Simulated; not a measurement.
# Input and output of a self-consistent single point for NaPt₂ (Fd-3m, 6 atoms in the cell) (unnamed code)

Method of the run: LDA (PW92), PAW files made with PBE (plane waves; the unnamed code).

Input:

Unnamed-code input:
```yaml
# NaPt2
crystal:
  lattice:
    - [0.000000, 3.752350, 3.752350]
    - [3.752350, 0.000000, 3.752350]
    - [3.752350, 3.752350, 0.000000]
  atoms:
    - { symbol: Na, position: [0.500000, 0.500000, 0.500000] }
    - { symbol: Na, position: [0.750000, 0.750000, 0.750000] }
    - { symbol: Pt, position: [0.125000, 0.125000, 0.125000] }
    - { symbol: Pt, position: [0.625000, 0.125000, 0.125000] }
    - { symbol: Pt, position: [0.125000, 0.125000, 0.625000] }
    - { symbol: Pt, position: [0.125000, 0.625000, 0.125000] }
basis:
  ecutwfc: 420.0
kpoints:
  mp_grid:
    grid: [8, 8, 8]
hamiltonian:
  xc: lda
  pseudopotentials:
    paw: { folder: ./paw }
    kind: paw
scf:
  occupations:
    method: fermi_dirac
    width: 0.1
output:
  forces: true
  eigenvalues: true
  stress: true
```

Output, abridged:

```
WARN dft: RAYON_NUM_THREADS=1 ignored (pool sized by the plan → 1); use --threads N
Pseudopotentials: kind: paw
Pseudopotential: Na, paw, valence charge 9
Pseudopotential: Pt, paw, valence charge 18
Crystal: 6 atoms, lattice volume = 105.667 Å³
Basis set: ecut = 420 eV, 2085 PW (Γ)
Bands: 54, of which v1, the nominal top of the filled ones, is band 45 counted from 1 (44 counted from 0)
Symmetry: 48 space group operations
Space group: Fd-3m (ITA 227), of the structure as read, at distance tolerance 4.7e-5 Å
k-points: 29 of 512
PAW frozen core: Na, regenerated for the run's functional, and the local potential with it
PAW frozen core: Pt, regenerated for the run's functional, and the local potential with it
Initial density: superposition of atomic densities (chi_scale 0.1, normalization cell, long waves kept (reshape's long-wave potential 0.00 eV rms))
Initial wavefunctions: pseudopotential atomic-orbital guess
Eigensolver: davidson
Functional: x = slater, c = lda
SCF iter   1: F=—  HF=-51928.083388 eV  |F-HF|=—  |Δ(HF+E_count)|=         —  Δρ=1.37e-1  dr2=2.97e1  ethr=3.10e-3  ⟨swp⟩=5.6  Hψ=4959  notcnv=0  defer=17
all-band conjugate gradients solve this SCF's bands
preconditioner: auto → Kerker (q_TF=auto, 2.656 Å⁻¹)
SCF iter   2: F=—  HF=-51922.812498 eV  |F-HF|=—  |Δ(HF+E_count)|=    5.27e0  Δρ=6.71e-2  dr2=9.17e0  ethr=3.10e-3  ⟨swp⟩=2.9  Hψ=2915  notcnv=0  defer=26
SCF iter   3: F=—  HF=-51920.583152 eV  |F-HF|=—  |Δ(HF+E_count)|=    2.23e0  Δρ=1.58e-2  dr2=9.22e-1  ethr=3.10e-3  ⟨swp⟩=3.6  Hψ=2645  notcnv=0  defer=26
SCF iter   4: F=—  HF=-51920.239480 eV  |F-HF|=—  |Δ(HF+E_count)|=   3.44e-1  Δρ=7.05e-3  dr2=1.02e-1  ethr=1.02e-3  ⟨swp⟩=2.9  Hψ=2134  notcnv=0  defer=43
SCF iter   5: F=—  HF=-51920.200801 eV  |F-HF|=—  |Δ(HF+E_count)|=   3.87e-2  Δρ=2.28e-3  dr2=6.46e-3  ethr=1.13e-4  ⟨swp⟩=2.0  Hψ=2603  notcnv=0  defer=47
SCF iter   6: F=—  HF=-51920.199141 eV  |F-HF|=—  |Δ(HF+E_count)|=   1.66e-3  Δρ=5.60e-4  dr2=3.26e-4  ethr=7.17e-6  ⟨swp⟩=2.0  Hψ=2123  notcnv=0  defer=47
SCF iter   7: F=—  HF=-51920.199191 eV  |F-HF|=—  |Δ(HF+E_count)|=   4.98e-5  Δρ=1.17e-4  dr2=1.25e-5  ethr=3.62e-7  ⟨swp⟩=2.0  Hψ=2129  notcnv=0  defer=47
SCF iter   8: F=—  HF=-51920.199208 eV  |F-HF|=—  |Δ(HF+E_count)|=   1.75e-5  Δρ=2.48e-5  dr2=5.86e-7  ethr=1.39e-8  ⟨swp⟩=2.0  Hψ=2355  notcnv=0  defer=47
SCF iter   9: F=-51920.199209 eV  HF=-51920.199209 eV  |F-HF|=9.31e-10  |Δ(HF+E_count)|=   3.12e-7  Δρ=5.31e-6  dr2=3.86e-8  ethr=1.11e-10  ⟨swp⟩=10.3  Hψ=6328  notcnv=0
SCF 1 converged in 9 iterations: F = -51920.199209 eV  dr2 = 3.86e-8
SCF converged after 9 iterations
Free energy (F): -51920.199209 eV
Harris-Foulkes:  -51920.199209 eV  (|F-HF|=9.31e-10)
Internal energy: -51920.108932 eV  (E = F + TS)
E sigma→0 (E₀):  -51920.154070 eV
Entropy (-TS):   -0.090277 eV (-15.046 meV/atom)
Fermi energy:    13.627067 eV
--- Per-component energies (eV) ---
  E_band       = -1402.386203
  E_kinetic    = 2618.392022
  E_local      = -10821.553394  (includes V_loc(G=0)·N_el)
  E_nonlocal   = 1403.238517
  E_hartree    = 4037.859502
  E_xc         = -996.995899
  E_vxc        = -1179.239418  (∫ρ·V_xc dr)
  E_paw        = -37378.964542  (= ΣΔE_a)
  E_vpaw       = -1498.956977  (= ΣTr[D̂ρ^β])
  E_aug_tail   = 0.004172  (compensation charges beyond the density's cutoff)
  E_ewald      = -10784.226723
  E_core_change = 2.137412  (= ΣΔE_core)
  E_smearing   = -0.090277  (= −TS)
  E_closure    = 0.000000  (closes the sum)
  Σ components = -51920.199209   (vs F -51920.199209, Δ=0.00e0)
--- Forces (eV/Å), atoms counted from 1 ---
  atom   1  Na    -0.00000000     0.00000000     0.00000000
   [... zero for the other atoms too ...]
  max |Σ_I F_I| component: 6.94e-18 eV/Å
--- Stress (GPa, compression-positive) ---
       -5.246352       0.000000      -0.000000
        0.000000      -5.246352      -0.000000
       -0.000000       0.000000      -5.246352
  P = ⅓ Tr σ = -5.2464 GPa (-52.464 kbar)
  The stress holds the Pulay correction. Without it, at fixed plane waves, as pw.x and ABINIT print it: P = -5.2787 GPa
--- Band table (eV; the first three rows and the last of 29) ---
  k-point 0: bands = ["-84.4387", "-84.3966", "-84.3966", "-84.3966", "-39.1489", "-38.6817", "-38.6817", "-38.6817", "-38.3927", "-38.3927", "-38.2780", "-38.2780", "-38.2780", "-38.1751", "-38.1751", "-38.1751", "-36.5959", "-36.5864", "-9.1404", [...]
  k-point 1: bands = ["-84.4375", "-84.3978", "-84.3966", "-84.3966", "-39.1337", "-38.6864", "-38.6770", "-38.6770", "-38.3893", "-38.3893", "-38.2900", "-38.2793", "-38.2793", "-38.1823", "-38.1823", "-38.1751", "-36.5956", "-36.5866", "-9.1410", [...]
  k-point 2: bands = ["-84.4343", "-84.4011", "-84.3966", "-84.3966", "-39.0933", "-38.7006", "-38.6655", "-38.6655", "-38.3788", "-38.3788", "-38.3194", "-38.2840", "-38.2840", "-38.2005", "-38.2005", "-38.1751", "-36.5947", "-36.5874", "-9.1423", [...]
  k-point 28: bands = ["-84.4177", "-84.4177", "-84.3966", "-84.3966", "-38.8854", "-38.8854", "-38.6144", "-38.6144", "-38.3732", "-38.3732", "-38.3225", "-38.3225", "-38.2598", "-38.2598", "-38.2237", "-38.2237", "-36.5908", "-36.5908", "-9.1505", [...]
```

The run converged in 9 iterations.

The starting cell comes from a database of computed structures (which also holds hypothetical and non-ambient phases and stackings), without a prior relaxation at this level. Spin-orbit coupling is off. Spin polarisation is off. With a pressure of about -5 GPa the cell is away from its equilibrium volume at this level. The unnamed code's pressure includes its estimate of the finite-basis (Pulay) stress.
